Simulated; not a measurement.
A computed series for WSe2: response to strain

Start from WSe2 (space group P6_3/mmc, No. 194; a = 3.2790 Å, c = 12.7862 Å; layered, stacked along the Cartesian z axis). Axes: x lies along a and z along c of the hexagonal cell.

Strains are applied to the cell and any free atomic positions relax.

Calculations: PBE-D3(BJ), no spin-orbit coupling.

Notes on the quantities. pressure: mean of the normal stresses, compression positive; energy relative to the base: free energy F.

```tsv
change	pressure	energy relative to the base	band gap
base	0.00 GPa	0 meV/atom	0.87 eV
uniaxial strain ε_xx = +0.60 %	-0.49 GPa	+0.4 meV/atom	0.89 eV
uniaxial strain ε_xx = +1.20 %	-0.95 GPa	[?]	0.88 eV
uniaxial strain ε_xx = +1.80 %	-1.42 GPa	+3.8 meV/atom	0.89 eV
uniaxial strain ε_xx = +2.40 %	[?]	+6.7 meV/atom	0.90 eV
uniaxial strain ε_xx = +3.00 %	[?]	+10 meV/atom	0.90 eV
```

### Question
Some entries are withheld; estimate them.

### Answer

- uniaxial strain ε_xx = +1.20 %, energy relative to the base: +1.7 meV/atom
- uniaxial strain ε_xx = +2.40 %, pressure: -1.85 GPa
- uniaxial strain ε_xx = +3.00 %, pressure: -2.27 GPa

Spin-orbit coupling, missing from the scalar runs, can matter with W. No phonon test of stability was made.
